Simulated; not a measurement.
**How the smallest direct gap on the k points sampled of cubic perovskite PbTiO3 (cubic high-temperature phase) moves with the method**

No measured value is used here.

```json
[
 {"level (code)": "LDA+SOC", "value (eV)": "1.54", "cell (Å³/atom)": "12.14"},
 {"level (code)": "PBE+SOC", "value (eV)": "1.64", "cell (Å³/atom)": "12.48"},
 {"level (code)": "PBEsol+SOC", "value (eV)": "1.55", "cell (Å³/atom)": "12.04"},
 {"level (code)": "r²SCAN+SOC", "value (eV)": "1.90", "cell (Å³/atom)": "12.18"},
 {"level (code)": "PBE0", "value (eV)": "3.43", "cell (Å³/atom)": "12.07"},
 {"level (code)": "r²SCAN0", "value (eV)": "3.71", "cell (Å³/atom)": "12.14"},
 {"level (code)": "Hartree–Fock", "value (eV)": "10.32", "cell (Å³/atom)": "12.14"}
]
```

Computed values are for a static lattice. Spin–orbit coupling is included only where a level's name says +SOC; with heavier elements it mostly lowers gaps and can invert bands.  PBE+SOC, PBEsol+SOC, r²SCAN+SOC, PBE0: the relaxation could not lower the start's symmetry, so the cell can be a saddle point above a distorted one. Values are at the level's own equilibrium cell; LDA+SOC at a fixed cell, not relaxed at this level and not confirmed as the measured one; r²SCAN0 at a fixed cell, not relaxed at this level and not confirmed as the measured one; Hartree–Fock at a fixed cell, not relaxed at this level and not confirmed as the measured one. Cutoffs and k meshes differ between the levels. The program's density-functional and Hartree–Fock values are scalar-relativistic unless marked +SOC, with PAW data made under PBE.

The program is an electronic-structure code.
